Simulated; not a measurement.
Output of an unnamed-code run (abridged):

```
WARN dft: RAYON_NUM_THREADS=1 ignored (pool sized by the plan → 1); use --threads N
Pseudopotentials: kind: paw
Pseudopotential: Ti, paw, valence charge 12
Pseudopotential: Hg, paw, valence charge 20
Crystal: 2 atoms, lattice volume = 37.631 Å³
Basis set: ecut = 420 eV, 733 PW (Γ)
Bands: 21, of which v1, the nominal top of the filled ones, is band 16 counted from 1 (15 counted from 0)
Symmetry: 16 space group operations
Space group: P4/mmm (ITA 123), of the structure as read, at distance tolerance 3.4e-5 Å
Magnetic group: BNS 123.339 (UNI 999), of the structure as read, at distance tolerance 3.4e-5 Å
k-points: 105 of 968
PAW frozen core: Ti, regenerated for the run's functional, and the local potential with it
PAW frozen core: Hg, regenerated for the run's functional, and the local potential with it
Initial density: superposition of atomic densities (chi_scale 0.1, normalization cell)
Starting moments: Σ|m| = 1 μB on 1 of 2 sites
Initial wavefunctions: pseudopotential atomic-orbital guess
Eigensolver: davidson
Functional: x = slater, c = lda
SCF iter   1: F=—  HF=-15973.801168 eV  |F-HF|=—  |Δ(HF+E_count)|=         —  Δρ=4.95e-2 (↑4.95e-2 ↓4.32e-2)  dr2=2.69e0  dr2_m=3.42e-1  M=0.179 μB ∫|m|=0.189 μB  β_m=0.30  ethr=3.10e-3  ⟨swp⟩=4.1  Hψ=15934  notcnv=0
Mixer restart at iter 1: flushing history
all-band conjugate gradients solve this SCF's bands
preconditioner: auto → Kerker (q_TF=auto, 2.656 Å⁻¹)
spin=Collinear: Kerker preconditioning applied to the charge; magnetization (m = ρ↑ − ρ↓) channel mixes plain (no charge-response kernel on spin).
SCF iter   2: F=—  HF=-15973.407689 eV  |F-HF|=—  |Δ(HF+E_count)|=   3.93e-1  Δρ=3.30e-2 (↑3.30e-2 ↓3.01e-2)  dr2=1.33e0  dr2_m=1.70e-1  M=0.175 μB ∫|m|=0.181 μB  β_m=0.60  ethr=3.10e-3  ⟨swp⟩=2.0  Hψ=6967  notcnv=0
SCF iter   3: F=—  HF=-15973.069699 eV  |F-HF|=—  |Δ(HF+E_count)|=   3.38e-1  Δρ=7.28e-3 (↑5.99e-3 ↓7.28e-3)  dr2=1.07e-1  dr2_m=4.69e-3  M=0.105 μB ∫|m|=0.107 μB  β_m=0.80  ethr=3.10e-3  ⟨swp⟩=2.0  Hψ=7124  notcnv=0
SCF iter   4: F=—  HF=-15973.034304 eV  |F-HF|=—  |Δ(HF+E_count)|=   3.54e-2  Δρ=2.06e-3 (↑2.06e-3 ↓1.96e-3)  dr2=5.74e-3  dr2_m=5.94e-5  M=0.037 μB ∫|m|=0.037 μB  β_m=0.90  ethr=3.34e-4  ⟨swp⟩=2.0  Hψ=6886  notcnv=0
SCF iter   5: F=—  HF=-15973.040655 eV  |F-HF|=—  |Δ(HF+E_count)|=   6.35e-3  Δρ=7.56e-4 (↑7.56e-4 ↓5.88e-4)  dr2=4.91e-4  dr2_m=4.22e-5  M=0.030 μB ∫|m|=0.030 μB  β_m=0.95  ethr=1.79e-5  ⟨swp⟩=2.0  Hψ=7711  notcnv=0
SCF iter   6: F=—  HF=-15973.040544 eV  |F-HF|=—  |Δ(HF+E_count)|=   1.11e-4  Δρ=5.11e-4 (↑5.11e-4 ↓2.30e-4)  dr2=1.11e-4  dr2_m=3.50e-5  M=0.019 μB ∫|m|=0.019 μB  β_m=0.98  ethr=1.54e-6  ⟨swp⟩=2.0  Hψ=6971  notcnv=0
SCF iter   7: F=—  HF=-15973.040510 eV  |F-HF|=—  |Δ(HF+E_count)|=   3.43e-5  Δρ=3.04e-4 (↑1.15e-4 ↓3.04e-4)  dr2=3.42e-5  dr2_m=1.14e-5  M=0.011 μB ∫|m|=0.011 μB  β_m=0.99  ethr=3.46e-7  ⟨swp⟩=2.0  Hψ=7095  notcnv=0
SCF iter   8: F=—  HF=-15973.040512 eV  |F-HF|=—  |Δ(HF+E_count)|=   1.90e-6  Δρ=1.36e-4 (↑1.36e-4 ↓6.28e-5)  dr2=4.29e-6  dr2_m=3.11e-6  M=0.006 μB ∫|m|=0.006 μB  β_m=0.99  ethr=1.07e-7  ⟨swp⟩=2.0  Hψ=7095  notcnv=0
SCF iter   9: F=—  HF=-15973.040513 eV  |F-HF|=—  |Δ(HF+E_count)|=   7.72e-7  Δρ=7.09e-5 (↑7.09e-5 ↓2.32e-5)  dr2=2.64e-6  dr2_m=5.54e-7  M=0.002 μB ∫|m|=0.002 μB  β_m=1.00  ethr=1.34e-8  ⟨swp⟩=2.6  Hψ=7070  notcnv=0
SCF iter  10: F=—  HF=-15973.040512 eV  |F-HF|=—  |Δ(HF+E_count)|=   5.13e-7  Δρ=1.62e-5 (↑1.62e-5 ↓1.14e-5)  dr2=8.40e-8  dr2_m=5.54e-8  M=0.001 μB ∫|m|=0.001 μB  β_m=1.00  ethr=8.26e-9  ⟨swp⟩=2.2  Hψ=6870  notcnv=0
SCF iter  11: F=—  HF=-15973.040512 eV  |F-HF|=—  |Δ(HF+E_count)|=   1.69e-8  Δρ=3.45e-6 (↑2.52e-6 ↓3.45e-6)  dr2=1.91e-8  dr2_m=1.50e-10  M=0.000 μB ∫|m|=0.000 μB  β_m=1.00  ethr=2.63e-10  ⟨swp⟩=2.1  Hψ=7185  notcnv=0
SCF iter  12: F=-15973.040512 eV  HF=-15973.040512 eV  |F-HF|=1.76e-10  |Δ(HF+E_count)|=  1.31e-10  Δρ=5.85e-7 (↑4.94e-7 ↓5.85e-7)  dr2=4.22e-10  dr2_m=2.11e-11  M=0.000 μB ∫|m|=0.000 μB  ethr=5.96e-11  ⟨swp⟩=1.9  Hψ=12151  notcnv=0
SCF 1 converged in 12 iterations: F = -15973.040512 eV  dr2 = 4.22e-10
WARN: the starting moments were not kept: the SCF closed with an absolute magnetisation of 5.0e-5 μB, where they sum to 1 μB in size (1 site) …
SCF converged after 12 iterations
Magnetization: 0.0000 μB (16.0000 up, 16.0000 down)
Absolute magnetization: 0.0001 μB (∫|ρ↑−ρ↓|, with the PAW one-centre terms)
Spin contamination: 0.0000 ħ² per cell (⟨S²⟩ above its minimum at these occupations)
Per-site moments (μB) at R_I (Å): [(4.023704210949822e-5, 1.223965937969767), (8.802265982643523e-7, 1.223965937969767)]
Free energy (F): -15973.040512 eV
Harris-Foulkes:  -15973.040512 eV  (|F-HF|=1.76e-10)
Internal energy: -15972.955837 eV  (E = F + TS)
E sigma→0 (E₀):  -15972.998175 eV
Entropy (-TS):   -0.084675 eV (-42.338 meV/atom)
Fermi energy:    15.683515 eV
--- Per-component energies (eV) ---
  E_band       = -511.444247
  E_kinetic    = 874.954932
  E_local      = -3205.203152  (includes V_loc(G=0)·N_el)
  E_nonlocal   = 90.076759
  E_hartree    = 1364.607207
  E_xc         = -316.532437
  E_vxc        = -384.840872  (∫ρ·V_xc dr)
  E_paw        = -10651.962718  (= ΣΔE_a)
  E_vpaw       = -615.647947  (= ΣTr[D̂ρ^β])
  E_aug_tail   = 0.000933  (compensation charges beyond the density's cutoff)
  E_ewald      = -4129.799403
  E_core_change = 0.902043  (= ΣΔE_core)
  E_smearing   = -0.084675  (= −TS)
  E_closure    = -0.000000  (closes the sum)
  Σ components = -15973.040512   (vs F -15973.040512, Δ=0.00e0)
--- Forces (eV/Å), atoms counted from 1 ---
  atom   1  Ti     0.00000000    -0.00000000     0.00000000
  atom   2  Hg    -0.00000000    -0.00000000     0.00000000
  max |Σ_I F_I| component: 6.51e-30 eV/Å
--- Stress (GPa, compression-positive) ---
       -9.241904       0.000000       0.000000
        0.000000      -9.241904       0.000000
        0.000000       0.000000      -9.513262
  P = ⅓ Tr σ = -9.3324 GPa (-93.324 kbar)
  The stress holds the Pulay correction. Without it, at fixed plane waves, as pw.x and ABINIT print it: P = -9.3711 GPa
--- Band table (eV; the first three rows and the last of 210) ---
  k-point 0 ↑: bands = ["-99.8252", "-48.0901", "-48.0691", "-48.0691", "-40.8459", "-17.5303", "-17.2066", "-17.2066", "6.4615", "7.2786", "7.7687", "8.7901", "8.7901", "9.2584", "15.2238", "15.3299", "16.7595", "17.5584", "17.5584", "18.0665", "22.6597"]
  k-point 1 ↑: bands = ["-99.8252", "-48.0902", "-48.0690", "-48.0690", "-40.8457", "-17.5326", "-17.2067", "-17.2067", "6.5649", "7.2879", "7.8632", "8.7962", "8.7962", "9.2607", "14.7498", "15.1860", "16.5808", "17.4422", "17.4422", "18.0575", "23.6389"]
  k-point 2 ↑: bands = ["-99.8252", "-48.0905", "-48.0690", "-48.0690", "-40.8453", "-17.5382", "-17.2069", "-17.2069", "6.8058", "7.3105", "8.1851", "8.8112", "8.8112", "9.2662", "13.3632", "15.0958", "16.4240", "17.1860", "17.1860", "18.0359", "25.4481"]
  k-point 104 ↓: bands = ["-99.8231", "-48.1079", "-48.1079", "-48.0838", "-40.7943", "-17.4882", "-17.4236", "-17.4233", "7.4847", "7.9725", "7.9878", "9.0452", "9.8524", "13.7126", "13.7339", "14.1836", "17.0899", "17.1837", "18.6118", "20.8754", "21.1194"]
```

The structure:

```xyz
2
Lattice="3.0246 0.0000 0.0000 0.0000 3.0246 0.0000 0.0000 0.0000 4.1135" Properties=species:S:1:pos:R:3 pbc="T T T"
Ti     1.5123     1.5123     2.0567
Hg     0.0000     0.0000     0.0000
```
Moments meant for the start (each program seeds them in its own way; μB, in the order of the atoms Ti Hg): 1.0 0.0.

### Question
Write an input that gives this output.

### Answer
Other spellings and defaults could give the same log, and not every line can be read from it. The input that was run (DFT, LDA (PW92), plane waves, default PAW files made with PBE):

Unnamed-code input:
```yaml
# TiHg
crystal:
  lattice:
    - [3.02459700, 0.00000000, 0.00000000]
    - [0.00000000, 3.02459700, 0.00000000]
    - [0.00000000, 0.00000000, 4.11345300]
  atoms:
    - { symbol: Ti, position: [0.50000000, 0.50000000, 0.50000000], spin: 1.0 }
    - { symbol: Hg, position: [0.00000000, 0.00000000, 0.00000000] }
basis:
  ecutwfc: 420.0
kpoints:
  mp_grid:
    grid: [11, 11, 8]
hamiltonian:
  xc: lda
  pseudopotentials:
    kind: paw
magnetization:
  spin_polarized: true
scf:
  occupations:
    method: fermi_dirac
    width: 0.1
output:
  forces: true
  eigenvalues: true
  stress: true
```

The starting cell comes from a database of computed structures (which also holds hypothetical and non-ambient phases and stackings), without a prior relaxation at this level. Its lattice was rescaled by up to half a per cent. Spin-orbit coupling is off. The starting moments vanished: the run ended non-magnetic. The program warned that a starting moment was not kept. With a pressure of about -9 GPa the cell is away from its equilibrium volume at this level. The unnamed code's pressure includes its estimate of the finite-basis (Pulay) stress.

The unnamed code is a program for electronic structure.
